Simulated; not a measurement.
Data:

```
CELL_PARAMETERS angstrom
      3.81888     0.00000     0.00000
      0.00000     3.81888     0.00000
      0.00000     0.00000     3.81888
ATOMIC_POSITIONS crystal
  In 0.00000 0.00000 0.00000
  Ni 0.50000 0.50000 0.00000
  Ni 0.00000 0.50000 0.50000
  Ni 0.50000 0.00000 0.50000
  N  0.50000 0.50000 0.50000
```

Calculation: PBEsol, DFPT electron-phonon coupling, linearised Boltzmann equation (plane waves, PAW, scalar-relativistic). How the cell was made: relaxed with this functional, without spin-orbit coupling.

**Question.** Predict the intrinsic resistivity at 300 K.

**Answer.** 32 μΩ·cm.

**Question.** How long is the mean free path there?

**Answer.** 8.8 nm, weighted by the current that each state carries. Wires not much wider than this gain resistivity from their walls.

A metal at this level (no band gap). Only scattering by harmonic phonons is included (no impurities, grain boundaries, electron-electron scattering or thermal expansion). Spin-orbit coupling is left out. The run warned that the eigensolver left some states short of its tolerance. Halving the electron mesh (24x24x24) moves the resistivity by up to 13 % at 300 K, the mean free path by up to 8 %. Smearing 0.20 eV; phonons on a 4x4x4 q mesh, which this run doesn't test.

Computed structure with no diffraction record at hand here (it may be known, metastable or hypothetical): Ni3InN (Pm-3m). Treated as nonmagnetic (a ferromagnetic start lost its moment, other orders weren't tried): Ni3InN (Pm-3m).
